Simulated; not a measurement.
GeSb2Te4: pressure series

The parent structure is GeSb₂Te₄ (space group R-3m, No. 166).

```
GeSb2Te4
1.0
    2.12419     1.22640    13.39837
   -2.12419     1.22640    13.39837
    0.00000    -2.45280    13.39837
Ge Sb Te
1 2 4
Direct
  0.00000   0.00000   0.00000
  0.42437   0.42437   0.42437
  0.57563   0.57563   0.57563
  0.13386   0.13386   0.13386
  0.86614   0.86614   0.86614
  0.29186   0.29186   0.29186
  0.70814   0.70814   0.70814
```

Cell and atoms are relaxed at each pressure.

Method: PBE-D3(BJ), PAW, cutoff 420 eV, no SOC, earlier PAW set.

Computed cases, in order: 0 GPa (base); pressure 0.9 GPa; pressure 2.1 GPa; pressure 4.5 GPa; pressure 9 GPa.

Question: Between which two neighbouring cases does the band gap open or close?

Answer: Between 0 GPa (base) (0.10 eV) and pressure 0.9 GPa (zero). The whole series: 0 GPa (base): 0.10 eV; pressure 0.9 GPa: zero; pressure 2.1 GPa: zero; pressure 4.5 GPa: zero; pressure 9 GPa: zero.

The mesh was chosen for an insulator and is coarse for the gapless case. With Sb and Te present, leaving out spin-orbit coupling can change the band edges. Load acts through the strain it causes; cell and atoms are relaxed under it. No phonon test of stability was made. No other phases were tried under pressure. All final runs are without spin polarisation. The program warned that a D3 coordination switch lies within reach, so dispersion energies are less smooth here. A zero or small gap of GeSb2Te4 can be the functional's error rather than a property of the material.
